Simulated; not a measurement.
Start from Li in the bcc (W type) structure (space group Im-3m, No. 229; a = 3.4343 Å).

Perturbation: a hydrostatic pressure of 2.1 GPa.

Levels (PAW): PBEsol (420 eV, scalar-relativistic without spin-orbit coupling); r2SCAN (500 eV, no SOC).

The geometry is relaxed with PBEsol.

| Property | Value |
|---|---|
| PBEsol pressure | 2.1 GPa |

### Question
Predict the pressure from r2SCAN.

### Answer
The pressure goes up by 0.7 GPa, from 2.1 GPa to 2.8 GPa.

Single points use the geometry relaxed with PBEsol. Their cutoffs differ, which shifts pressures a little. Load acts through the strain it causes; cell and atoms are relaxed under it. Stability against distortions was not tested.
